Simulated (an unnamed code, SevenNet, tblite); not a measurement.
# How well does each level of theory give the lattice constant a of antifluorite Li2Se?

Reference value: 6.002 Å (measured, temperature not stated, no zero-point or thermal correction; as tabulated in Syrotyuk et al. (2015), arXiv:1510.06546).

What do GFN2-xTB, SevenNet-0, LDA, PBE, PBE-D3(BJ), PBE-D4, rVV10, r²SCAN, HSE06 give, and how far is each from the reference?


```csv
level (code),value (Å),difference (%)
GFN2-xTB (tblite),6.078,+1.27
SevenNet-0 (SevenNet),6.065,+1.05
LDA (unnamed code),5.849,-2.55
PBE (unnamed code),6.006,+0.07
PBE-D3(BJ) (unnamed code),5.857,-2.42
PBE-D4 (unnamed code),5.935,-1.12
rVV10 (unnamed code),6.011,+0.15
r²SCAN (unnamed code),5.985,-0.28
HSE06 (unnamed code),5.969,-0.55
```

The reference's temperature isn't stated, so close values are not ranked against it. Off by more than 2.50 % (a bound picked here): LDA (-2.55 %).

The reference has no zero-point or thermal correction, while the calculations are for a static lattice, so the differences are not the levels' errors alone. A static lattice is as a rule a little smaller than the measured one.  GFN2-xTB: the method was fitted mainly to molecules. GFN2-xTB: the run uses a supercell at the zone centre in place of a k mesh. Cutoffs and k meshes differ between the levels. The unnamed code's density-functional and Hartree–Fock values are scalar-relativistic unless marked +SOC, with PAW data made under PBE.

Machine-learned potentials (SevenNet-0) are trained on DFT data, which may include these solids.

Differences are worked out from the printed values.

The unnamed code is a program for electronic structure.
